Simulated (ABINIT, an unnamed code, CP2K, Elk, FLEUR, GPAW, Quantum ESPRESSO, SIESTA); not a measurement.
# Code comparison for As2Ru (Pnnm, 6 atoms in the cell)

Self-consistent single point.

```xyz
6
Lattice="5.4356 0.0000 0.0000 0.0000 6.2059 0.0000 0.0000 0.0000 3.0011" Properties=species:S:1:pos:R:3 pbc="T T T"
As     1.7895     5.3765     1.5006
As     3.6461     0.8294     1.5006
As     4.5073     3.9324     0.0000
As     0.9283     2.2735     0.0000
Ru     2.7178     3.1030     1.5006
Ru     0.0000     0.0000     0.0000
```

Shared settings, as the unnamed code writes them: kpoints.mp_grid.grid = 3 3 6; scf.occupations.method = fermi_dirac; scf.occupations.width = 0.01 eV. Potentials and cutoffs stand in the table.

| code | model | pressure (GPa) | largest force (eV/Å) | gap on the mesh (eV) | cutoff |
|---|---|---|---|---|---|
| CP2K | PBEsol, GPW, DZVP-MOLOPT-SR-GTH basis, GTH-PBE potentials (GTH_POTENTIALS) | 0.67 | 0.279 | 0.674 | grid 500 Ry |
| unnamed code | PBEsol, PAW files made with PBE | -3.15 | 0.156 | 0.681 | 420 eV |
| GPAW | PBEsol, GPAW PAW datasets PBEsol (made by gpaw-setup) | -2.78 | 0.172 | 0.662 | 600 eV |
| ABINIT | PBEsol, PAW (JTH v2.0 PBE PAW, files made for PBE) | -2.74 | 0.157 | 0.666 | 20 Ha |
| Quantum ESPRESSO | PBEsol, SSSP 1.1.2 efficiency (PBE) pseudopotentials | -2.01 | 0.165 | 0.677 | 60 Ry |
| FLEUR | PBEsol, all-electron FLAPW (FLEUR), scalar-relativistic valence | – | 0.202 | 0.658 | Kmax 3.6 1/bohr |
| SIESTA | GGA PBEsol, numerical atomic orbitals DZP, PseudoDojo PBEsol standard norm-conserving potentials (rewritten from UPF to PSML) | 2.12 | 0.591 | 0.622 | grid 300 Ry |
| Elk | PBEsol, all-electron FP-LAPW, Elk's shipped species files, APW+lo basis with extra local orbitals | – | – | 0.685 | rgkmax 8 |

A dash marks a value that a program does not give, or that is left out as unsure.

Gaps are read on the mesh.

The spread over the programs that give each value: pressure within 5.27 GPa; largest force within 0.435 eV/Å; gap on the mesh within 0.063 eV.

CP2K and SIESTA use small atom-centred bases, whose incompleteness enters pressures, forces and empty levels differently from a plane-wave cutoff. FLEUR and Elk treat all electrons, but the usual bases taken here (sphere radii, linearisation, local orbitals, empty states) were not tested for convergence, so the values are no reference for the others. The unnamed code's pressure is given at a fixed set of plane waves, as the other plane-wave codes print theirs; with its correction for the finite basis it is -3.05 GPa. In the pressure, CP2K (by 3.44) and SIESTA (by 4.89) lie more than 1 GPa from the median of the plane-wave programs. In the force vectors, CP2K (by 0.123) and SIESTA (by 0.430) lie more than 0.08 eV/Å from the median of the plane-wave programs.

The starting cell comes from a database of computed structures (which also holds hypothetical and non-ambient phases and stackings), without a prior relaxation at this level.

Keys are those of the unnamed code.
